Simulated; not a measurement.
Alloy series in SnTe

Start from SnTe in the rock salt structure (space group Fm-3m, No. 225; a = 6.3697 Å).

The other end (x = 1) is CdTe in the rock salt structure (space group Fm-3m, No. 225; a model cell): 28.13 Å³/atom, gap zero; this end may not be an ambient phase.

Cd replaces a fraction x of Sn; each row is one arrangement (x, atoms in the cell, starting space group or random), fully relaxed.

All numbers come from r2SCAN/PAW, without spin-orbit coupling.

Notes on the quantities. deviation of the volume from the linear: Vegard-type) interpolation.

| variant | deviation of the volume from the linear | shortest interatomic distance |
|---|---|---|
| base | – | 3.185 Å |
| x(Cd) = 0.25, 8 atoms, Pmmm | -0.2 % | [?] |
| x(Cd) = 0.25, 8 atoms, Cmmm | -0.2 % | 3.095 Å |
| x(Cd) = 0.25, 8 atoms, R-3m | 0.0 % | 3.075 Å |
| x(Cd) = 0.5, 4 atoms, P4/mmm | -0.6 % | 3.102 Å |
| x(Cd) = 0.5, 4 atoms, R-3m | -0.2 % | 3.063 Å |
| x(Cd) = 0.75, 8 atoms, Pmmm | -0.8 % | 3.029 Å |

**Question.** What belongs in the blanks?

**Answer.** 
- x(Cd) = 0.25, 8 atoms, Pmmm, shortest interatomic distance: 3.077 Å

These are small ordered cells, not random alloys; other orderings at the same x differ. Spin-orbit coupling, missing from the scalar runs, can matter with Te. No phonon test of stability was made. The final runs are not spin-polarised. This is not the structure that CdTe has at room temperature and ambient pressure. A zero or small gap of SnTe, CdSn3Te4 and CdSnTe2 can be the functional's error rather than a property of the material.
